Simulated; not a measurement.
wurtzite AlN, (10-10) cell, on its own PBE lattice.

```yaml
crystal:
  lattice:
    - [3.13023, 0.00000, 0.00000]
    - [0.00000, 5.01815, 0.00000]
    - [0.00000, 0.00000, 5.42176]
  atoms:
    - { symbol: Al, position: [0.00000, 0.99723, 0.00000] }
    - { symbol: N, position: [0.00000, 0.37877, 0.00000] }
    - { symbol: Al, position: [0.50000, 0.49723, 0.16667] }
    - { symbol: N, position: [0.50000, 0.87877, 0.16667] }
    - { symbol: Al, position: [0.50000, 0.99723, 0.50000] }
    - { symbol: N, position: [0.50000, 0.37877, 0.50000] }
    - { symbol: Al, position: [0.00000, 0.49723, 0.66667] }
    - { symbol: N, position: [0.00000, 0.87877, 0.66667] }
```

Methods: PBE (plane waves to 420 eV, PAW); r2SCAN (plane waves to 500 eV, PAW); PBE with spin-orbit coupling (plane waves to 420 eV, PAW); HSE06 (plane waves to 420 eV, PAW); HSE06 with spin-orbit coupling (plane waves to 420 eV, PAW). Geometries and values that name no level are of the first. Values not marked SOC have no spin–orbit coupling; PBE gaps are too small against experiment. Its k-point mesh 10×6×6, Fermi–Dirac width 0.01 eV. HSE06 ran on meshes of its own (6×4×4, 5×4×3); its edges and gaps are taken over the mesh and over extra points off it, mostly where PBE has its edges.

All levels ran on one geometry.

```tsv
level	mesh	gap (eV)	valence edge over the mean potential (eV)	conduction edge (eV)
PBE	10×6×6	4.03	3.65	7.68
r2SCAN	10×6×6	4.67	3.39	8.06
HSE06	6×4×4	5.38	2.73	8.11
PBE+SOC	10×6×6	4.03	3.65	7.68
HSE06+SOC	5×4×3	5.38	2.73	8.11
```
